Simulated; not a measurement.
Start from InN in the wurtzite structure (space group P6_3mc, No. 186; a = 3.581 Å, c = 5.788 Å).

One thing is altered: a hydrostatic pressure of 30 GPa.

Levels (PAW, earlier PAW set): PBE (420 eV, scalar-relativistic without spin-orbit coupling); PBE+SOC (420 eV, spin-orbit coupling included).

The geometry is relaxed with PBE.

| Property | Result |
|---|---|
| PBE lowest conduction level above the VBM at special points | Γ 0.19 eV; A 2.76 eV; L 3.75 eV; M 4.42 eV |
| PBE valence-band top at Γ | 0.00, 0.00, -0.07 eV |
| PBE pressure | 30.00 GPa |

With PBE+SOC at the same geometry, the lowest conduction level above the VBM at special points becomes Γ 0.19 eV; A 2.75 eV; L 3.74 eV; M 4.42 eV (PBE: Γ 0.19 eV; A 2.76 eV; L 3.75 eV; M 4.42 eV); the valence-band top at Γ (three highest Kramers pairs, from the VBM) becomes 0.00, -0.01, -0.08 eV (PBE: 0.00, 0.00, -0.07 eV); the pressure decreases by 0.12 GPa (30.00 GPa → 29.88 GPa).

Single points use the geometry relaxed with PBE. Differences between runs with and without spin-orbit coupling are approximate. The levels and masses belong to the bands next to the band gap. Load acts through the strain it causes; cell and atoms are relaxed under it. No phonon test of stability was made. Tetrahedral semiconductors of this kind turn to denser phases somewhere between about 1 and 50 GPa; those were not computed, so compressed cells here can lie past the real transition. The runs without spin-orbit coupling are not spin-polarised.
